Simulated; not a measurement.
```xyz
40
Lattice="3.2181 0.0000 0.0000 0.0000 5.2437 0.0000 0.0000 0.0000 28.3563" Properties=species:S:1:pos:R:3 pbc="T T T"
Ga     0.0000    -0.0101     0.0397
N      0.0000     1.9257     0.0381
Ga     1.6091     2.5683     0.9317
N      1.6091     4.5447     0.9146
Ga     1.6091    -0.0458     2.7884
N      1.6091     1.9267     2.8020
Ga     0.0000     2.5701     3.7230
N      0.0000     4.5469     3.7110
Ga     0.0000    -0.0492     5.5725
N      0.0000     1.9257     5.5837
Ga     1.6091     2.5726     6.5094
N      1.6091     4.5475     6.4983
Ga     1.6091    -0.0518     8.3589
N      1.6091     1.9250     8.3710
Ga     0.0000     2.5761     9.2935
N      0.0000     4.5486     9.2799
Ga     0.0000    -0.0535    11.1503
N      0.0000     1.9228    11.1674
Ga     1.6091     2.6117    12.0422
N      1.6091     4.5475    12.0438
Zn     1.6091    -0.0342    13.9113
O      1.6091     2.0248    13.9007
Zn     0.0000     2.6613    14.9342
O      0.0000     4.6563    14.9753
Zn     0.0000     0.0362    16.8510
O      0.0000     2.0383    16.8145
Zn     1.6091     2.6641    17.8170
O      1.6091     4.6607    17.8492
Zn     1.6091     0.0411    19.7366
O      1.6091     2.0397    19.7061
Zn     0.0000     2.6629    20.7016
O      0.0000     4.6616    20.7321
Zn     0.0000     0.0423    22.6212
O      0.0000     2.0388    22.5890
Zn     1.6091     2.6581    23.5872
O      1.6091     4.6602    23.6237
Zn     1.6091     0.0395    25.5040
O      1.6091     2.0345    25.4629
Zn     0.0000     2.5876    26.5269
O      0.0000     4.6466    26.5375
```

Levels used, each named beside its values: PBE (plane waves to 420 eV, PAW); HSE06 (plane waves to 420 eV, PAW). Geometries and values that name no level are of the first. Spin–orbit coupling is left out; PBE gaps are too small against experiment. Its k-point mesh 7×5×1, Fermi–Dirac width 0.01 eV. HSE06 ran on meshes of its own (6×4×4); its edges and gaps are taken over the mesh and over extra points off it, mostly where PBE has its edges.

Q: This cell holds two materials in layers. Name them, and give its gap and band alignment.

A: A (10-10) superlattice of 5 layers of GaN and 5 of ZnO (both in the wurtzite type), in-plane lattice that of GaN; the cell holds Ga10N10Zn10O10. Offsets are the edge of ZnO less that of GaN.
The strain of bulk ZnO held on this lattice, in plane and along the normal is -1.87 and -0.95 %, then +1.53 % and the PBE gap of the superlattice over the mesh and listed points off it is 0.77 eV. The valence offset, ZnO less GaN (PBE) is -0.37 eV and the conduction offset, ZnO less GaN (PBE) is -1.35 eV. The alignment (PBE) comes out as type II (staggered). The valence offset, ZnO less GaN (HSE06 edges on the PBE line-up) comes out as -0.82 eV. The conduction offset, ZnO less GaN (HSE06 edges on the PBE line-up) is -1.34 eV and the alignment (HSE06 edges on the PBE line-up) is type II (staggered).
